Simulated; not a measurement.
Consider TiO2 in the anatase structure (space group I4_1/amd, No. 141; a = 3.739 Å, c = 9.455 Å). Axes: x, y, z lie along a, b, c of the conventional cell.

All numbers come from LDA (plane waves to 420 eV, PAW, no spin-orbit coupling).

Base values:

| Item | Value |
|---|---|
| Width of the top valence band | 0.86 eV |
| Band gap | 2.08 eV |
| Shortest interatomic distance | 191.1 pm |
| Pressure | 0.00 GPa |

It is then changed as follows: the cell is stretched by 1.20 % along z with no lateral relaxation; the atoms relax in the strained cell.

Question: Estimate the effect on the width of the top valence band.

Answer: The width of the top valence band drops by 0.04 eV to 0.82 eV.

Question: How does this affect the band gap?

Answer: The band gap grows by 0.04 eV, from 2.08 eV to 2.12 eV.

Question: What happens to the shortest interatomic distance?

Answer: The shortest interatomic distance rises by 0.4 pm (191.1 pm → 191.5 pm).

Question: Predict the new pressure.

Answer: The pressure (mean of the normal stresses, compression positive) goes from zero to -2.05 GPa.

Stability against distortions was not tested. The final runs are not spin-polarised.

The program is an electronic-structure code.
